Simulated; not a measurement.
Starting structure for NH2 on the 1x1 (111) surface of rock-salt TiN (cut with top plane Ti), one in a 2x1 cell, started at the site 'hollow Ti-Ti-Ti over Ti at depth 2.3 Å'.

Host crystal: rock-salt TiN, a metal or without a clear band gap (PBE).

```
CELL_PARAMETERS angstrom
      6.00603     0.00000     0.00000
     -1.50151     2.60069     0.00000
      0.00000     0.00000    26.50000
ATOMIC_POSITIONS crystal
  Ti 0.16667 0.66667 0.36455
  Ti 0.66667 0.66667 0.36455
  N  0.00000 0.00000 0.40645
  N  0.50000 0.00000 0.40645
  Ti 0.33333 0.33333 0.45252
  Ti 0.83333 0.33333 0.45252
  N  0.16667 0.66667 0.50000
  N  0.66667 0.66667 0.50000
  Ti 0.00000 0.00000 0.54748
  Ti 0.50000 0.00000 0.54748
  N  0.33333 0.33333 0.59355
  N  0.83333 0.33333 0.59355
  Ti 0.16667 0.66667 0.63545
  Ti 0.66667 0.66667 0.63545
  N  0.00000 0.00000 0.69507
  H  0.13653 0.00000 0.71696
  H  0.86347 0.00000 0.71696
```

These are PBE (plane waves to 420 eV, PAW) values and carry that method's errors.

Slab: 17 atoms, 7.2 Å thick at the start under the adsorbate (thin: gaps and levels are the slab's own); k 5x10x1, smearing 0.1 eV, dipole-corrected; 6 atoms held, the rest relaxed; no symmetry held; no spin, no spin-orbit, no U, no dispersion correction. Held atoms (counted from 1): 1, 2, 3, 4, 5, 6.

Which atoms move most when this structure relaxes, how far, and what energy is gained?

the energy falls by 0.19 eV. At the end it is bonded to 3 Ti. In PBE this state lies 0.04 eV over the lowest of the starts that converged ('top Ti'). Moves over a fifth of the largest (Å, atoms counted from 1):

```csv
atom,Δx,Δy,Δz
H17,-0.13,0.11,-0.15
H16,-0.16,-0.11,-0.03
N15,-0.08,0.09,-0.13
```

Path of the relaxation:

```csv
step,E − E_final (eV),largest force component (eV/Å)
1,0.192,2.561
2,0.023,0.574
3,0.005,0.197
4,0.001,0.101
5,0.000,0.036
6,0.000,0.007
```
